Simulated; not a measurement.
# A computed series for NiPt: response to strain

Start from NiPt (space group P4/mmm, No. 123; a = 2.681 Å, c = 3.571 Å; ferromagnetic; a cell from a computed database, its experimental status unchecked; relaxed with 0.1 eV smearing). Axes: x, y, z lie along a, b, c of the conventional cell.

Strains are applied to the cell and any free atomic positions relax; under biaxial strain the out-of-plane vector relaxes too.

Level of theory: PBEsol, PAW, 420 eV (no SOC).

Only one of these ends up non-magnetic. Which?
A) uniaxial strain ε_zz = −4.70 %
B) biaxial strain +0.84 %, plane normal [001], relaxed out of plane
C) strain tensor (xx, yy, zz, yz, xz, xy) = (+0.88, +0.14, −1.18, −0.85, +1.33, −0.76) %
D) tensor shear ε_yz = +1.64 %

A, uniaxial strain ε_zz = −4.70 %. Computed: tensor shear ε_yz = +1.64 %: ferromagnetic; strain tensor (xx, yy, zz, yz, xz, xy) = (+0.88, +0.14, −1.18, −0.85, +1.33, −0.76) %: ferromagnetic; uniaxial strain ε_zz = −4.70 %: non-magnetic; biaxial strain +0.84 %, plane normal [001], relaxed out of plane: ferromagnetic

The magnetic state is the one reached from the starting moments; the real material's order can differ, and small cells can't hold many antiferromagnetic ones. Stability against distortions was not tested. Seeded moments were not kept for uniaxial strain ε_zz = −4.70 %. All these strained cells were run with 0.1 eV Fermi–Dirac smearing, which weakens the magnetism: the unstrained cell has 0.82 µB with it, against 0.99 µB at 0.05 eV. The strained cell's loss of moment may therefore not hold at smaller smearing.
